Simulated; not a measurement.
# Worked sum: formation energy of Pt_Fe in Fe (bcc, Im-3m)

This concerns the formation energy of Pt_Fe in Fe (bcc, Im-3m). Reaction: 53 Fe (bcc) + Pt (fcc) → cell A.

A: a supercell of 54 sites of Fe (bcc, Im-3m) with Pt on a Fe site (8 Fe at 2.53 Å); spin state with PBE: parallel moments, net moment 117.0 μB a cell.

Method: PAW, neutral cells at 0 K with nuclei at rest, on structures from PBE. The program runs with its default PAW set. Other levels take these structures. The lattices are those relaxed with PBE, so at other levels the solids can be strained, which adds to the spread. Larger cells are relaxed from a start prepared with the learned potential CHGNet, on a coarser mesh till forces fall under 0.03 eV/Å, which some starts already meet. A dispersion term (D3(BJ), or D4 for r2SCAN) was computed beside these levels and is taken off wherever the name lacks it. Space groups of crystals are read within 0.01 Å. Spin-orbit coupling is left out. Spin states are those reached from the starting moments, not proven ground states. Mesh and cell size may move defect energies by 0.1 eV or more. Cell A has symmetry Pm-3m within 0.02 Å and got no random move, so less symmetric positions, which may lie lower, weren't tried.

Total energies of the cells in eV, at zero smearing width. They compare only within one column; the weights balance every element.

```
cell         atoms  weight            PBE     PBE+D3(BJ)
-----------  -----  ------  -------------  -------------
A: Fe:Pt_Fe     54      +1  -249988.93614  -250008.76378
Fe (bcc)        54  −53/54  -241946.24933  -241965.56844
Pt (fcc)         1      −1   -12523.01641   -12523.76542
```

PBE: (-249988.93614) − 53/54 × (-241946.24933) − (-12523.01641) = -0.156 eV.

PBE+D3(BJ): (-250008.76378) − 53/54 × (-241965.56844) − (-12523.76542) = -0.274 eV.
